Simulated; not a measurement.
Rutile NiF2 was calculated with r²SCAN+rVV10 (plane waves, PAW).

Settings: plane-wave cutoff 560 eV, 8×8×12 k mesh (along the axes of the cell as run), Fermi–Dirac smearing 0.01 eV, spin-polarised with parallel moments, scalar-relativistic PAW data made under PBE.

Computed at the level's own relaxed cell.

**Question.** Predict the lattice parameter c, bulk modulus B0 and volume per atom.

**Answer.** 
lattice parameter c: 3.074 Å
bulk modulus B0: 131 GPa
volume per atom: 10.93 Å³/atom

Note: the magnetic order was assumed, not searched for or taken from measurement; without U or exact exchange, gaps and moments of open d shells tend to come out too small; the bulk modulus comes from volumes at which shape and atoms were relaxed.

Computed values are for the static lattice.
